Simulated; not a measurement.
Consider the energy of the reaction as written. Reaction: 3 C (graphite) + 3 Si (diamond) + H2O (gas) → cell A. The sign is products less reactants.

Cell A: a slab of SiC (4H, P6₃mc) cut along (0001), 9 atoms, hexagonal cell of 3.07 Å (8.2 Å²), symmetry Cm, 8.8 Å thick under 16 Å of vacuum, in-plane vectors held at the crystal's; planes from bottom to top: HO | Si | C | Si | C | Si | C | H, its two faces unlike (dipole correction applied); added, foreign or displaced atoms, above the top plane and below the bottom plane: OH bound through O to 1 Si at 1.67 Å; H bound to 1 C at 1.10 Å; spin state with PBE: run without spin, k-point mesh 11×11×1.
```
CELL_PARAMETERS angstrom
      3.07226     0.00000     0.00000
     -1.53613     2.66065     0.00000
      0.00000     0.00000    24.97517
ATOMIC_POSITIONS crystal
  Si 0.63983 0.32618 0.61060
  Si 0.30350 0.65359 0.40951
  Si 0.97310 0.99273 0.50962
  C  0.63981 0.32614 0.53492
  C  0.97160 0.98977 0.43402
  C  0.97316 0.99285 0.63479
  O  0.28063 0.60796 0.34298
  H  0.97316 0.99283 0.67901
  H  0.44430 0.93608 0.32549
```

Reference: C (graphite, P6₃/mmc), 4 atoms in the cell, k-point mesh 18×18×6 on the run's own vectors. Conventional cell: a = b = 2.465 Å, c = 6.742 Å, α = β = 90.00°, γ = 120.00°.

Reference: Si (diamond, Fd-3m), 2 atoms in the cell, k-point mesh 10×10×10 on the run's own vectors. Conventional cell: a = 5.4214 Å, b = 5.4214 Å, c = 5.4214 Å, α = 90.00°, β = 90.00°, γ = 90.00°.

Reference: an isolated H2O molecule (singlet) in a box of 11 × 13 × 13 Å.

All numbers come from an electronic-structure code, plane waves with PAW, the program's default PAW set, cutoff 420 eV, 500 eV for r2SCAN. The structures are at rest with PBE+D3(BJ), within the held lattices; other levels are single points on them. HSE06 runs on coarser k-point meshes, mended by the PBE difference between the two meshes. Some cells are metallic or hold partly filled levels, where a hybrid on a coarse mesh is less sure. Neutral cells; Fermi-Dirac smearing of at most 0.05 eV in the solids, energies taken to zero width. The lattices are those relaxed with PBE+D3(BJ), so at other levels the solids can be strained, which adds to the spread. A dispersion term (D3(BJ), or D4 for r2SCAN) was computed beside these levels and is taken off wherever the name lacks it. No zero-point or thermal terms. Cells are local rest points, mostly with their start's symmetry. No correction for cell size. Cell A has symmetry Cm and got no random move, so less symmetric positions, which may lie lower, weren't tried.

Task: Give the value at the level PBE+D3(BJ).

Result: -2.36 eV, for 3 C (graphite) + 3 Si (diamond) + H2O (gas) → cell A.

Task: List the value at the remaining levels and say how far they part.

Result: 
```csv
Method,value (eV),less PBE+D3(BJ)
PBE,-2.16,0.20
r2SCAN,-2.87,-0.51
r2SCAN+D4,-2.93,-0.57
HSE06,-2.62,-0.26
```

The levels span 0.77 eV, from r2SCAN+D4 (-2.93) to PBE (-2.16).
